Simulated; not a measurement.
Adsorption energy and surface dipole of N on the 1x1 (111) surface of fcc Ag, one in a 2x2 cell, started at the site 'hollow Ag-Ag-Ag over Ag at depth 4.7 Å', worked from the runs' numbers; total energies count from the potentials' own zero.

All values below come from r2SCAN, at the PBE geometry (plane waves to 500 eV, PAW).

Slab: 17 atoms, 7.1 Å thick at the start under the adsorbate (thin: gaps and levels are the slab's own); k 6x6x1, smearing 0.1 eV, dipole-corrected; single point; on the structure that PBE left under its start's symmetry; spin-polarised, no spin-orbit, no U, no dispersion correction. The starting moment vanished. The program's check for a lower electronic state was not made. At the end it is bonded to 3 Ag. In PBE it is, or lies within 0.03 eV of, the lowest of the starts that converged; the order may differ at this level.

| quantity | value |
|---|---|
| slab with the adsorbate | -122041.449 eV |
| clean slab, same cell and mesh | -121659.654 eV |
| reference, ½ N2(g) | -384.809 eV |
| area of the cell | 29.81 Å² |
| change of the step from the bottom to the top vacuum level | 1.161 eV |

Task: What is the adsorption energy against this reference?

Result: E(slab + adsorbate) − E(slab) − E(reference) = 3.01 eV, so in this state the adsorbate is less stable than in the reference, at a coverage of 3.35 a nm².

Task: What dipole does adsorption add to the slab along the outward normal (Helmholtz relation, ε₀ = 0.005526 e/(V·Å))?

Result: p = −ε₀·A·ΔV = -0.191 e·Å = -0.92 D; its negative end points to the vacuum, which raises the vacuum level.
